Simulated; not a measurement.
C (diamond, stretched along [110] to space group Imma), r2SCAN, rigid bands run with an electronic-structure code: Condition of this run: uniaxial stress along [110] of -77 GPa (compression positive) (the target of the relaxation). band gap 2.25 eV, N_c = 1.98e19 cm⁻³ and N_v = 5.21e18 cm⁻³ at 300 K, conductivity masses along y (a = (0.08, 1.85, 1.76) Å; b = (1.85, 0.08, 1.76) Å; c = (1.93, 1.93, 0.00) Å) of 0.307 mₑ (electrons) and 0.283 mₑ (holes). Take k_BT = 0.02585 eV.

Problem. Find the intrinsic carrier density and the intrinsic Fermi level.

Solution. n_i = √(N_c N_v) exp(−E_g/2k_BT) = 1.02e19 × exp(−43.52) = 1.3e0 cm⁻³. The level lies (k_BT/2) ln(N_v/N_c) = -17 meV from mid-gap (positive towards the conduction band). Each 0.1 eV added to the gap lowers n_i by a factor of 6.9.

Problem. What thermal injection velocity √(2k_BT/πm) limits a ballistic channel along the direction named?

Solution. 9.71e6 cm/s for electrons and 1.01e7 cm/s for holes, a ratio of √(m_h/m_e) = 0.960, for dilute carriers.

Problem. A film of it is 8 nm thick, with its normal along the direction named. Estimate the confinement energies in an infinite well.

Solution. ħ²π²/(2m t²) = 0.376 eV·nm²/(m/mₑ × t²) gives 19.1 meV for electrons and 20.8 meV for holes, so the gap would widen to about 2.29 eV. Finite barriers and nonparabolic bands lower this, and with several valleys or bands the heaviest mass along the normal sets the lowest level, not this average.

Rigid, parabolic bands with the computed gap; masses take one relaxation time for all states. Spin-orbit coupling is left out. Geometry: cell and atoms relaxed with PBEsol.
